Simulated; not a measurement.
# Fe3Si (Fm-3m, No. 225, 4 atoms in the cell; start mp-2199)

Calculation: r²SCAN+rVV10 (PAW).

Run with plane-wave cutoff 560 eV, 18×18×18 k mesh, Fermi–Dirac smearing 0.05 eV, spin-polarised start, scalar-relativistic PAW data made under PBE.

Cell (relaxed at this level):

```cif
data_Fe12Si4
_chemical_formula_sum 'Fe12 Si4'
_space_group_name_H-M_alt 'Fm-3m'
_space_group_IT_number 225
_space_group_name_Hall '-F 4 2 3'
_cell_length_a 5.60503
_cell_length_b 5.60503
_cell_length_c 5.60503
_cell_angle_alpha 90.000
_cell_angle_beta 90.000
_cell_angle_gamma 90.000
loop_
_atom_site_label
_atom_site_type_symbol
_atom_site_symmetry_multiplicity
_atom_site_Wyckoff_symbol
_atom_site_fract_x
_atom_site_fract_y
_atom_site_fract_z
_atom_site_occupancy
Fe1 Fe 8 c 0.25000 0.25000 0.25000 1
Fe2 Fe 4 b 0.50000 0.50000 0.50000 1
Si1 Si 4 a 0.00000 0.00000 0.00000 1
```
(The calculation used a cell of 4 atoms; values per cell refer to that cell.)

```
Item      Result
--------  ------
band gap    none
```

Note: the magnetic order was assumed, not searched for or taken from measurement; the relaxation could not lower the start's symmetry, so the cell can be a saddle point above a distorted one.

A start named mp-… is a Materials Project structure, which need not be a measured phase.
